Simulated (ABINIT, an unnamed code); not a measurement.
An ABINIT input for a self-consistent single point of RbMgF3 (Pm-3m, 5 atoms in the cell) (DFT, PBEsol, plane waves, norm-conserving pseudopotentials (PseudoDojo nc-sr-04 PBEsol standard)):

```
# RbMgF3, PseudoDojo nc-sr-04 PBEsol standard
pp_dirpath "./"
pseudos "Rb.upf, Mg.upf, F.upf"
acell 3*1.0
rprim
         7.7883833904    0.0000000000    0.0000000000
         0.0000000000    7.7883833904    0.0000000000
         0.0000000000    0.0000000000    7.7883833904
natom 5
ntypat 3
znucl 37 12 9
typat 1 2 3 3 3
xcart
         0.0000000000    0.0000000000    0.0000000000
         3.8941916952    3.8941916952    3.8941916952
         0.0000000000    3.8941916952    3.8941916952
         3.8941916952    0.0000000000    3.8941916952
         3.8941916952    3.8941916952    0.0000000000
ecut 42
occopt 1
nband 23
kptopt 1
ngkpt 8 8 8
nshiftk 1
shiftk 0 0 0
nstep 60
tolvrs 1.0e-11
diemac 4
prtwf 0
prtden 0
prtvol 1
enunit 1
```

Task: Write the same calculation as an input for the unnamed code.

Result: One input that does it (others would too):

Unnamed-code input:
```yaml
crystal:
  lattice:
    - [4.121435, 0.000000, 0.000000]
    - [0.000000, 4.121435, 0.000000]
    - [0.000000, 0.000000, 4.121435]
  atoms:
    - { symbol: Rb, position: [0.000000, 0.000000, 0.000000] }
    - { symbol: Mg, position: [0.500000, 0.500000, 0.500000] }
    - { symbol: F, position: [0.000000, 0.500000, 0.500000] }
    - { symbol: F, position: [0.500000, 0.000000, 0.500000] }
    - { symbol: F, position: [0.500000, 0.500000, 0.000000] }
basis:
  ecutwfc: 30.9 Ry
kpoints:
  mp_grid: { grid: [8, 8, 8] }
hamiltonian:
  xc: pbesol
  pseudopotentials: { paw: { folder: ./paw }, kind: paw }
scf:
  occupations: { method: fixed }
output:
  forces: true
  eigenvalues: true
  stress: true
```

Basis, cutoffs, solver keys and any potentials are the target program's own. This input uses DFT, PBEsol, plane waves, PAW files made with PBE. Both were run: pressure -2.95 GPa in ABINIT and -3.12 in the unnamed code; gap on the mesh 6.807 eV in ABINIT and 6.796 in the unnamed code. The unnamed code's pressure is the one without its finite-basis correction.

On ABINIT: the starting cell comes from a database of computed structures (which also holds hypothetical and non-ambient phases and stackings), without a prior relaxation at this level. Its lattice was rescaled by a random factor within 2.5 % of one.

On the unnamed code: the starting cell comes from a database of computed structures (which also holds hypothetical and non-ambient phases and stackings), without a prior relaxation at this level. Its lattice was rescaled by a random factor within 2.5 % of one.
